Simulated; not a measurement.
**Step by step: formation energy of CdS (wurtzite, P6₃mc) from the elements**

This concerns the formation energy of CdS (wurtzite, P6₃mc) from the elements. Reaction: S (Fddd) + Cd (hcp) → CdS (wurtzite). A negative value means that the right-hand side lies lower. The value is per atom of the solid.

CdS (wurtzite, P6₃mc), 4 atoms in the cell. Conventional cell: a = b = 4.1438 Å, c = 6.7482 Å, α = β = 90.00°, γ = 120.00°.

Method: PAW, neutral cells at 0 K with nuclei at rest, on structures from PBE+D3(BJ). The program runs with its PAW set soft_1. Other levels take these structures. The lattices are those relaxed with PBE+D3(BJ), so at other levels the solids can be strained, which adds to the spread. Larger cells are relaxed from a start prepared with the learned potential CHGNet, on a coarser mesh till forces fall under 0.03 eV/Å, which some starts already meet. Space groups of crystals are read within 0.01 Å.

Total energies of the cells in eV, at zero smearing width. They compare only within one column; the weights balance every element.

| cell | atoms | weight | PBE+D3(BJ) | RPBE |
|---|---|---|---|---|
| CdS (wurtzite) | 4 | +16 | -18316.99192 | -18339.25013 |
| S (Fddd) | 32 | −1 | -28872.18946 | -28976.20511 |
| Cd (hcp) | 2 | −16 | -16509.91920 | -16525.43223 |

PBE+D3(BJ): 16 × (-18316.99192) − (-28872.18946) − 16 × (-16509.91920) = -40.974 eV; dividing by 64 atoms gives -0.64 eV/atom.

RPBE: 16 × (-18339.25013) − (-28976.20511) − 16 × (-16525.43223) = -44.881 eV; dividing by 64 atoms gives -0.70 eV/atom.

What follows from the PBE+D3(BJ) value: A formula unit of CdS has 2 atoms, so it forms with -0.6402 × 2 = -1.280 eV, or -123.5 kJ/mol at 96.485 kJ/mol per eV.
